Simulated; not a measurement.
# Thickness series in MgS

Base system: MgS in the rock salt structure (space group Fm-3m, No. 225).

```xyz
2
Lattice="0.0000 2.5776 2.5776 2.5776 0.0000 2.5776 2.5776 2.5776 0.0000" Properties=species:S:1:pos:R:3 pbc="T T T"
Mg     2.5776     2.5776     2.5776
S      0.0000     0.0000     0.0000
```

Free-standing (001) slabs (one Mg and one S a layer) with 15 Å of vacuum; in-plane cell relaxed.

Levels (PAW): PBE-D3(BJ) (420 eV, no spin-orbit coupling); r2SCAN (500 eV, spin-orbit coupling left out); HSE06 (420 eV, without spin-orbit coupling).

Band gaps by level, all at the geometries relaxed with PBE-D3(BJ):

```
case      PBE-D3(BJ)   r2SCAN    HSE06
--------  ----------  -------  -------
base         2.85 eV  3.52 eV  3.87 eV
1 layer      2.65 eV  3.32 eV  3.72 eV
2 layers     3.42 eV  4.04 eV  4.46 eV
3 layers     2.93 eV  3.60 eV  3.97 eV
```

Single points use the geometry relaxed with PBE-D3(BJ). The hybrid gap comes from the SCF mesh plus the semilocal run's edge points and a few special points and is an upper bound. Stability against distortions was not tested. The base started in Pnma and relaxed to Fm-3m at this level.
